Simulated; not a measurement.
## What Sn interstitial (started 2.88 Å from the nearest host atom) does to Sn

Base system: a 16-atom supercell of Sn in the diamond structure (space group Fd-3m, No. 227; a = 6.655 Å) at its relaxed geometry.

One thing is altered: one Sn atom is added in an open site, starting 2.88 Å from the nearest host atom, atoms relaxed at fixed cell, starting from a slightly rattled geometry.

Computed with plane-wave PAW DFT at the PBE level (unnamed code 420 eV), without spin-orbit coupling. Settings: 5×5×5 k-points, 0.05 eV Fermi–Dirac smearing.

```tsv
quantity	base	changed	shift
pressure	0.0 GPa	2.8 GPa	+2.8 GPa
largest displacement of a host atom from its site in the perfect cell	–	0.08 Å	–
final site of the added atom	–	10 Sn at 2.94–3.39 Å	–
```

Final structure:

```xyz
17
Lattice="0.0000 6.6554 6.6554 6.6554 0.0000 6.6554 6.6554 6.6554 0.0000" Properties=species:S:1:pos:R:3 pbc="T T T"
Sn     1.6212     1.6377     1.6220
Sn     5.0344     5.0216     1.6356
Sn     5.0173     1.6143     5.0329
Sn     8.3032     5.0096     5.0050
Sn     1.6263     5.0318     5.0222
Sn     4.9918     8.3092     4.9969
Sn     5.0026     5.0052     8.3005
Sn     8.2950     8.3074     8.3005
Sn    -0.0003    -0.0045     0.0035
Sn     3.3279     3.3358    -0.0531
Sn     3.3186    -0.0542     3.3164
Sn     6.7069     3.3180     3.3415
Sn    -0.0587     3.3313     3.3277
Sn     3.3222     6.7094     3.3157
Sn     3.3214     3.3282     6.7077
Sn     6.6449     6.6604     6.6467
Sn     3.3281     3.3230     3.3320
```

Cost of the whole job for the changed cell (relaxation, final SCF and bands): very roughly 29 core-minutes.

In so small a cell the defect repeats every few ångströms: this is an ordered compound, not a dilute defect. The defect cell is not spin-polarised.
